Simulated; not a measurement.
Cell and atoms of amorphous Si24O51Ga2:

```
Ga2O51Si24
1.0
   10.47069     0.00000     0.00000
    0.00000    10.47069     0.00000
    0.00000     0.00000    10.47069
Si O Ga
24 51 2
Cartesian
  5.41906   2.73061   1.19012
  0.79619   4.13101   6.73538
  0.89103   4.23286   3.60874
  5.19399   6.66241   1.17794
  4.90016   0.50155   4.83668
  4.91410   1.04528   9.22469
  7.24959   0.88271   2.63607
  8.61024   3.32127   8.31868
  1.95126   6.97184   7.62853
  8.49791   9.36910   5.71994
  9.85745   7.14902   0.78324
  5.10178   6.06361   4.13949
  2.08973   1.62428   8.15616
  2.39121   0.00603   3.51665
  3.42277   8.35072   5.20602
  6.77124   1.26006   6.92341
  2.37780   6.88559   0.07200
 10.19660   1.58808   2.60147
  7.33097   6.69168   6.31396
  3.79781   9.31754   0.83522
 10.30793   1.15329   9.91257
  0.37848   9.63776   7.78573
  7.52481   5.95154   9.45320
  3.91857   3.83452   2.72179
  6.02071   6.20377   5.46772
  2.33392   4.09425   2.83163
  6.85033   2.21535   1.77094
  1.28708   5.68721   6.87599
  4.21243   2.26592   2.25190
  2.62174   6.39320   8.99867
  7.18920   6.33362   7.89608
  8.85673   6.89123   2.17897
  0.85947   3.71948   5.16019
  9.23666   2.17631   9.26706
 10.07783  10.20601   9.11223
  0.89436   8.12466   8.10663
  1.38002   1.64293   9.63779
  1.50997   0.29164   7.37159
  6.06905   0.53905   3.69975
  5.00201   4.31235   1.47303
  8.75458   1.16324   3.29570
 10.08544   1.14589   1.04152
  6.19865   0.58156   8.31659
  5.81442   6.43257   2.70601
  1.78907   3.05071   7.44551
 10.38711   3.19227   2.78182
  3.69101   1.46872   8.25290
  3.15753  10.04305   2.14508
  6.25782   6.25625  10.44888
 10.06090   8.74125   1.06333
  3.40407   0.98654   4.37311
  0.44131   5.78155   3.57132
  9.78124   4.01053   7.41048
  3.01546   7.74307   6.66123
  2.56253   8.51116   0.12513
  2.18152   9.12770   4.44942
  8.86511   6.72738  10.01527
  5.45071   1.50867   5.99302
  7.40628  10.02682   1.71527
  0.86300   6.44931   0.57333
  7.51040   2.66411   7.29598
  9.91798   9.42545   6.47642
  8.90214   8.73493   4.18788
  4.58199   4.50311   4.06159
  5.31770   2.37083  10.09709
  4.41437  10.40254  10.27368
  8.63399   6.08078   5.53381
  0.95570   0.74174   3.28315
  7.88793   4.35812   9.35750
  7.41957   8.31906   6.31023
  3.58673   6.22786   0.96184
  7.80270   0.34654   6.02720
  3.83461   7.07838   4.27955
  5.03376   8.30922   1.14966
  4.67663   9.41380   5.34895
  9.36966   6.63378   3.98399
  8.70782   8.93862   2.28990
```

Methods: PBE, scalar-relativistic without spin-orbit coupling; r2SCAN, scalar-relativistic without spin-orbit coupling; HSE06, scalar-relativistic without spin-orbit coupling. Neutral PBE cell, which sets geometry, pressure and energy: sampling: a 2×2×2 Γ-centred mesh; Fermi-Dirac width 0.02 eV; no spin polarisation. Exact exchange is cut at the faces of this 10 Å cell, which leaves hybrid gaps a finite-size error.

Preparation: random packing, a CHGNet melt and quench, and a DFT relaxation. O atoms were pushed apart during the dynamics, to hinder bonds among them. The hot cell started wider than the set density and was brought back towards it in steps. It is the lowest in DFT energy of 2 quenches. It is a model cell: composition and starting density were chosen by hand, and all elements were melted together. No dispersion term was used. Cooling ran many orders faster than in experiment, which tends to leave more defects and strain. A cell of this size samples the disorder only roughly. The volume was held where the preparation left it.

**Question.** Give the pressure, the energy against reference phases and the spacing of the highest filled and lowest empty levels.

**Answer.** 
```yaml
Pressure on a 2×2×2 Γ-centred mesh: -0.65 GPa
Largest force and stress component on that mesh (the relaxation ran on the zone centre alone): 0.03 eV/Å and 1.5 GPa
Energy relative to alpha cristobalite + beta Ga2O3 (lowest mix at this level among the phases computed, not always the ambient ones): 0.113 eV/atom
Level gap on a 2×2×2 Γ-centred mesh (PBE): 4.26 eV
Level gap at the zone centre (PBE): 4.26 eV
Level gap at the zone centre (r2SCAN): 4.87 eV
Level gap at the zone centre (HSE06): 6.09 eV
Distance between the nearest levels spread over more than a fifth of the atoms or a third of the atoms of their main element (six at least) (PBE, zone centre): 4.48 eV
```

**Question.** At PBE and the zone centre, how localised are the states just below and above the Fermi level (participation number: the atoms over which a state spreads)?

**Answer.** The highest filled state is spread over 4.1 atoms' worth, largest on O50, with weights by element (charge in smoothed Voronoi cells) O 0.96, Si 0.03, Ga 0.02. The lowest empty state is spread over 15.7 atoms' worth, largest on Ga76, with weights by element (charge in smoothed Voronoi cells) O 0.60, Ga 0.26, Si 0.14.

At PBE the levels at the filled edge of the gap are localised (band-tail or defect states).

Neighbours within Si-Si 2.60 Å, Si-O 1.90 Å, Si-Ga 2.56 Å, O-O 1.58 Å, O-Ga 2.26 Å, Ga-Ga 2.68 Å count as bonded. Two cations that share two anions don't count as bonded, nor two that share one unless they lie closer than Si-Si 2.38 Å, Si-Ga 2.49 Å, Ga-Ga 2.61 Å.

Added carriers, by PBE, scalar-relativistic without spin-orbit coupling on the zone centre alone. Charged cells keep the cell fixed and stand in a uniform background, with no image correction, at a width of 0.01 eV; where the count is odd the moment is locked at 1 μB, unless the neutral cell bore moments. Each starts from the undistorted neutral geometry alone. PBE's self-interaction favours spread-out carriers, so it can miss traps that a hybrid finds.

**Question.** What happens at PBE when the cell takes an extra electron and the atoms relax?

**Answer.** Relaxation lowers the charged cell by 0.58 eV. The largest moves are O63 0.52 Å, Ga76 0.47 Å, O26 0.24 Å, O52 0.23 Å. The level that holds the added charge spreads over 4.0 atoms' worth, most on Ga76 (weight 0.46): a localised (trapped) carrier, which neighbours of that atom can share. Bonds broken: O63-Ga76. Made neutral again at that geometry, the cell lies +1.46 eV from the neutral start.

**Question.** What happens at PBE when the cell takes a hole and the atoms relax?

**Answer.** Relaxation lowers the charged cell by 0.05 eV. The largest moves are O32 0.05 Å, O59 0.04 Å, Ga76 0.03 Å, O50 0.03 Å. The level that was emptied spreads over 20.0 atoms' worth, most on O50 (weight 0.13): a carrier spread over the cell. No bond crosses its cut-off with a change of over 0.15 Å (metal-metal contacts aside). Made neutral again at that geometry, the cell lies +0.07 eV from the neutral start.
